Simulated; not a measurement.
**RbBr: energy against volume**

RbBr (rock salt, Fm-3m, 40.059 Å³/atom and stress up to 0.01 GPa in the relaxed cell, cube axes along x, y and z) under an equal strain ε along all three axes. PBEsol in a plane-wave DFT program (PAW, default set), 420 eV, 8×8×8 Γ-centred mesh, Fermi-Dirac smearing 0.05 eV; ions are relaxed, or left where forces stay under 0.02 eV/Å, within the symmetry of each cell.

Here V stands for volume and E for E less E0.

| volume (Å³/atom) | E less E0 (meV/atom) | pressure (GPa) |
|---|---|---|
| 36.561 | ? | ? |
| 37.703 | 6.92 | 0.99 |
| 38.283 | 3.83 | 0.72 |
| 38.869 | 1.69 | 0.46 |
| 39.461 | 0.43 | 0.22 |
| 40.059 | 0.00 | 0.01 |
| 40.663 | 0.36 | -0.19 |
| 41.273 | 1.45 | -0.38 |
| 41.889 | 3.23 | -0.55 |
| 42.511 | 5.66 | -0.70 |

The 9 complete rows are fitted with the third-order Birch-Murnaghan form, a cubic in V^(-2/3), E against V. With u = V^(-2/3) - 0.0855, the rows have u = 0.0034371, 0.0025365, 0.0016494, 0.0007756, -0.0000852, -0.0009331, -0.0017684, -0.0025913, -0.0034020. Least squares gives E = 0.009 + 122.9·u + 536696·u² + 3625493·u³. Residuals (row less fit): 0.001, -0.003, 0.002, 0.001, -0.002, 0.001, 0.000, -0.001, 0.000; standard error 0.002 (degrees of freedom: 5). Its minimum lies at u = -0.0001146, so V0 = (0.0853854)^(-3/2) = 40.08. There d²E/du² = 1071000 and d³E/du³ = 2.175e7, so B0 = (4/9) × 40.08^(-7/3) × 1071000 × 0.160218 = 13.9 GPa (the last factor turns the table's units into GPa).

Question: Estimate the missing E (V = 36.561); what did the run itself give?

Answer: u = 0.0052795, so E = 0.009 + 122.9 × 0.0052795 + 536696 × 0.0052795² + 3625493 × 0.0052795³ = 16.151 meV/atom. The calculation gives 16.17 meV/atom, 0.019 meV/atom above the prediction (0.1 % of the range of E in the table). The row lies outside the fitted rows, so this is an extrapolation. The scatter of the fitted rows lies at the last printed digit.

Other structures, which can take over under pressure, weren't tried. The same form fitted to the pressure column gives B0' = 5.1. Rows are the converged runs of the series near zero and its far end; series whose fitted rows scatter by over a few per cent of the range, as at a crossing or softening among them, aren't shown in this form.
